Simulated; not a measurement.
Levels about the gap of amorphous Si₂₄O₅₃P₂ (79 atoms in a cell of 1189 Å³, 2.21 g/cm³; zone centre alone, so wide bands show as single levels with stretches between that a denser mesh fills), at the geometry that PBE relaxed, where it gives -0.5 GPa on a denser mesh. The participation number counts the atoms over which a state spreads; weights are charges in smoothed Voronoi cells. The levels come from a single point, so bond lengths are those of that geometry. Method of the levels: PBE, scalar-relativistic without spin-orbit coupling. Sampling: the zone centre alone; Fermi-Dirac width 0.02 eV; no spin polarisation. At PBE the levels at the filled edge of the gap are localised (band-tail or defect states), and the nearest spread-out levels lie 5.4 eV apart at the zone centre.

A CHGNet melt-quench gave the starting glass, which DFT then relaxed. O atoms were pushed apart under 1.9 Å during the dynamics, to hinder bonds among them. The hot cell started wider than the set density and was brought back towards it in steps. It is the lowest in DFT energy of 2 quenches. It is a model cell: composition and starting density were chosen by hand, and all elements were melted together. No dispersion term was used. Its density started from a set value of 2.21 and ended at 2.21 g/cm³. Cooling (nominally 480 K/ps over its main leg) ran many orders faster than in experiment, which tends to leave more defects and strain. A cell of this size samples the disorder only roughly. The volume was held where the preparation left it and the shape relaxed, at a PBE pressure of -0.5 GPa (tension).

| E - E(highest filled), eV | filling | participation number | largest on | weight O | weight Si | weight P |
|---|---|---|---|---|---|---|
| -0.92 | filled | 11.6 | O, 2 neighbours | 0.94 | 0.05 | 0.01 |
| -0.82 | filled | 2.8 | O, 1 neighbours | 0.93 | 0.02 | 0.05 |
| -0.74 | filled | 2.8 | O, 1 neighbours | 0.94 | 0.02 | 0.05 |
| -0.69 | filled | 7.7 | O, 2 neighbours | 0.95 | 0.04 | 0.01 |
| -0.64 | filled | 5.6 | O, 2 neighbours | 0.95 | 0.05 | 0.00 |
| -0.57 | filled | 6.3 | O, 2 neighbours | 0.95 | 0.05 | 0.00 |
| 0.00 | filled | 4.7 | O, 2 neighbours | 0.95 | 0.05 | 0.00 |
| 4.14 | empty | 65.7 | O, 2 neighbours | 0.71 | 0.25 | 0.03 |
| 5.38 | empty | 24.5 | Si, 4 neighbours | 0.62 | 0.28 | 0.10 |
| 5.86 | empty | 44.8 | O, 2 neighbours | 0.68 | 0.31 | 0.02 |
| 5.93 | empty | 51.1 | Si, 5 neighbours | 0.66 | 0.33 | 0.01 |
| 6.01 | empty | 43.6 | O, 2 neighbours | 0.70 | 0.27 | 0.03 |
| 6.08 | empty | 41.1 | O, 2 neighbours | 0.69 | 0.27 | 0.04 |
| 6.22 | empty | 54.8 | Si, 4 neighbours | 0.68 | 0.30 | 0.02 |

Most localised among these is the filled level at -0.82 eV, on a O atom, which has 1 neighbours (P 1.46 Å).
